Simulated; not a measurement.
# Effect of Pb on a S site, ideal-site start in ZnCu2SnS4

Base system: a 16-atom supercell of ZnCu$_{2}$SnS$_{4}$ (space group I-4, No. 82; a = 5.4685 Å, c = 10.9351 Å) at its relaxed geometry.

The change: a neutral Pb on a S site, started at the ideal lattice position, atoms relaxed at fixed cell.

The values are results of PBE/PAW, no SOC, earlier PAW set, not measurements. k-mesh 3×4×4 (Γ-centred); smearing 0.05 eV (Fermi–Dirac).

The pressure goes from zero to 2.0 GPa and the largest displacement of a host atom from its site in the perfect cell comes out as 0.98 Å. The shift of the substituted atom off its lattice site is 0.85 Å.

The cell is small, so the values are those of an ordered compound at a high defect concentration; dilute-limit values will differ. Pb started on the ideal S site, where the defect cell has no symmetry (P1), so no symmetry constrained the relaxation; it may still have ended in a local minimum. All final runs are without spin polarisation. The defect cell is not spin-polarised.
